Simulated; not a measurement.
## Non-magnetic P4/mmm SrVHO2: response to strain

The parent structure is SrVHO₂ (space group P4/mmm, No. 123; a = 3.843 Å, c = 3.638 Å; the known oxyhydride SrVO₂H, computed here as a non-magnetic metal). Axes: x, y, z lie along a, b, c of the conventional cell.

Strains are applied to the cell and any free atomic positions relax; under stress the whole cell relaxes.

The values are results of PBEsol, PAW, 420 eV (no spin-orbit coupling), not measurements.

Notes on the quantities. energy relative to the base: free energy F.

```json
[
 {"case": "base", "energy relative to the base": "0 meV/atom", "volume per atom": "10.75 Å³"},
 {"case": "isotropic strain +1.20 %", "energy relative to the base": "+6.7 meV/atom", "volume per atom": "11.14 Å³"},
 {"case": "uniaxial stress, 0.5 GPa compression along z", "energy relative to the base": "0.0 meV/atom", "volume per atom": "10.73 Å³"},
 {"case": "tensor shear ε_xy = −3.47 %", "energy relative to the base": "+18 meV/atom", "volume per atom": "10.74 Å³"}
]
```

Without a gap, meshes like the base's 12×12×13 leave anisotropic stresses uncertain by several tenths of a GPa, and small strain energies with them. Stability under load was not tested beyond the relaxation. Starting moments died away, wholly or in part, for the base; the antiferromagnetic order of the real compound needs a larger cell and was not tried, so the values hold for the non-magnetic state only. No Hubbard U is applied, and correlation can decide whether such a compound is a metal. The final runs are not spin-polarised.
